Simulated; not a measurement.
```
CELL_PARAMETERS angstrom
      3.89389     0.00000     0.00000
      0.00000     5.50491     0.00000
      0.00000     0.00000    41.11228
ATOMIC_POSITIONS crystal
  Ga 0.00000 0.00759 0.00042
  P  0.50000 0.25414 0.99981
  Ga 0.50000 0.50648 0.04694
  P  0.00000 0.75516 0.04740
  Ga 0.00000 0.00648 0.09468
  P  0.50000 0.25516 0.09422
  Ga 0.50000 0.50759 0.14119
  P  0.00000 0.75414 0.14180
  Ga 0.00000 0.99123 0.19013
  As 0.50000 0.25462 0.19077
  Ga 0.50000 0.49268 0.24150
  As 0.00000 0.75441 0.24117
  Ga 0.00000 0.99300 0.29193
  As 0.50000 0.25388 0.29214
  Ga 0.50000 0.49334 0.34277
  As 0.00000 0.75410 0.34267
  Ga 0.00000 0.99325 0.39338
  As 0.50000 0.25402 0.39343
  Ga 0.50000 0.49331 0.44410
  As 0.00000 0.75407 0.44408
  Ga 0.00000 0.99330 0.49477
  As 0.50000 0.25405 0.49478
  Ga 0.50000 0.49331 0.54547
  As 0.00000 0.75407 0.54546
  Ga 0.00000 0.99331 0.59614
  As 0.50000 0.25407 0.59615
  Ga 0.50000 0.49330 0.64684
  As 0.00000 0.75405 0.64683
  Ga 0.00000 0.99331 0.69751
  As 0.50000 0.25407 0.69753
  Ga 0.50000 0.49325 0.74823
  As 0.00000 0.75402 0.74818
  Ga 0.00000 0.99334 0.79884
  As 0.50000 0.25410 0.79894
  Ga 0.50000 0.49300 0.84968
  As 0.00000 0.75388 0.84948
  Ga 0.00000 0.99268 0.90011
  As 0.50000 0.25441 0.90044
  Ga 0.50000 0.49123 0.95148
  As 0.00000 0.75462 0.95084
```

Methods: PBE (plane waves to 420 eV, PAW); HSE06 (plane waves to 420 eV, PAW). Geometries and values that name no level are of the first. Scalar-relativistic, without spin–orbit coupling; PBE gaps are too small against experiment. Its k-point mesh 8×6×1, Fermi–Dirac width 0.01 eV. HSE06 ran on meshes of its own (5×4×5); its edges and gaps are taken over the mesh and over extra points off it, mostly where PBE has its edges.

Task: This cell holds two materials in layers. Name them, and give its gap and band alignment.

Result: A (110) superlattice of 4 layers of GaP and 16 of GaAs (both in the zinc blende type), in-plane lattice that of GaP; the cell holds Ga20P4As16. Offsets are the edge of GaAs less that of GaP.
| Property | Result |
|---|---|
| strain of bulk GaAs held on this lattice, in plane and along the normal | -4.16 and -4.19 %, then +2.59 % |
| PBE gap of the superlattice over the mesh and listed points off it | 0.43 eV |
| valence offset, GaAs less GaP (PBE) | +0.70 eV |
| conduction offset, GaAs less GaP (PBE) | -0.56 eV |
| alignment (PBE) | type I (straddling) |
| valence offset, GaAs less GaP (HSE06 edges on the PBE line-up) | +0.73 eV |
| conduction offset, GaAs less GaP (HSE06 edges on the PBE line-up) | -0.44 eV |
| alignment (HSE06 edges on the PBE line-up) | type I (straddling) |
